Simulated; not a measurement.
Input and output of a self-consistent single point for BaSn₃Pd (I4mm, 5 atoms in the cell) (unnamed code).

Method of the run: LDA (PW92), PAW files made with PBE (plane waves; the unnamed code).

```
BaSn3Pd
1.0
   -2.41481     2.41481     5.51283
    2.41481    -2.41481     5.51283
    2.41481     2.41481    -5.51283
Ba Sn Pd
1 3 1
Direct
  0.99999   0.99999   0.00000
  0.24954   0.74954   0.50000
  0.74954   0.24954   0.50000
  0.41256   0.41256   0.00000
  0.65038   0.65038   0.00000
```

Reference input (self-consistent single point, DFT, PBEsol, plane waves, PAW files made with PBE): kpoints.mp_grid.grid = 5 5 5; hamiltonian.xc = pbesol; hamiltonian.pseudopotentials = {kind: paw} (an earlier, softer set of the program's PAW files); scf.occupations.method = fermi_dirac; scf.occupations.width = 0.1 eV. This run's input differs from it in these lines:

Unnamed-code input:
```diff
@@ -15,3 +15,3 @@
 hamiltonian:
-  xc: pbesol
+  xc: lda
   pseudopotentials: { paw: { folder: ./paw }, kind: paw }
```

The program printed (abridged):

```
SCF iter   1: F=—  HF=-30283.655964 eV  |F-HF|=—  |Δ(HF+E_count)|=         —  Δρ=2.80e-1  dr2=2.18e2  ethr=3.10e-3  ⟨swp⟩=12.5  Hψ=4224  notcnv=0
all-band conjugate gradients solve this SCF's bands
preconditioner: auto → Kerker (q_TF=auto, 2.465 Å⁻¹)
SCF iter   2: F=—  HF=-30269.757533 eV  |F-HF|=—  |Δ(HF+E_count)|=    1.39e1  Δρ=9.77e-2  dr2=2.76e1  ethr=3.10e-3  ⟨swp⟩=4.9  Hψ=1992  notcnv=0
   [... lines left out ...]
SCF iter   8: F=—  HF=-30266.717908 eV  |F-HF|=—  |Δ(HF+E_count)|=   9.34e-5  Δρ=1.86e-4  dr2=1.46e-4  ethr=1.06e-6  ⟨swp⟩=2.4  Hψ=1138  notcnv=0  defer=1
SCF iter   9: F=—  HF=-30266.717873 eV  |F-HF|=—  |Δ(HF+E_count)|=   3.49e-5  Δρ=3.64e-5  dr2=5.01e-6  ethr=2.09e-7  ⟨swp⟩=2.0  Hψ=893  notcnv=0  defer=1
SCF iter  10: F=—  HF=-30266.717865 eV  |F-HF|=—  |Δ(HF+E_count)|=   7.50e-6  Δρ=9.91e-6  dr2=2.37e-7  ethr=7.16e-9  ⟨swp⟩=2.0  Hψ=1016  notcnv=0  defer=1
SCF iter  11: F=-30266.717865 eV  HF=-30266.717865 eV  |F-HF|=7.88e-9  |Δ(HF+E_count)|=   3.82e-8  Δρ=2.45e-6  dr2=1.55e-8  ethr=1.43e-10  ⟨swp⟩=11.7  Hψ=3913  notcnv=0
SCF 1 converged in 11 iterations: F = -30266.717865 eV  dr2 = 1.55e-8
Free energy (F): -30266.717865 eV
Internal energy: -30266.651690 eV  (E = F + TS)
E sigma→0 (E₀):  -30266.684778 eV
Entropy (-TS):   -0.066175 eV (-13.235 meV/atom)
Fermi energy:    12.023825 eV
--- Forces (eV/Å), atoms counted from 1 ---
  atom   1  Ba     0.00000000     0.00000000    -0.04141201
  atom   2  Sn    -0.00000000     0.00000000    -0.01712786
  atom   3  Sn     0.00000000     0.00000000    -0.01712786
  atom   4  Sn    -0.00000000    -0.00000000     0.12562054
  atom   5  Pd     0.00000000     0.00000000    -0.04988353
--- Stress (GPa, compression-positive) ---
       -0.075830       0.000000      -0.000000
        0.000000      -0.075830      -0.000000
       -0.000000      -0.000000      -0.073310
  P = ⅓ Tr σ = -0.0750 GPa (-0.750 kbar)
  The stress holds the Pulay correction. Without it, at fixed plane waves, as pw.x and ABINIT print it: P = -0.0916 GPa
```

The run converged in 11 iterations. Against the reference run the pressure goes from 2.01 to -0.07 GPa and the largest force goes from 0.120 to 0.126 eV/Å.

The starting cell comes from a database of computed structures (which also holds hypothetical and non-ambient phases and stackings), without a prior relaxation at this level. Its lattice was rescaled by a random factor within 2.5 % of one. Spin polarisation is off. The unnamed code's pressure includes its estimate of the finite-basis (Pulay) stress.
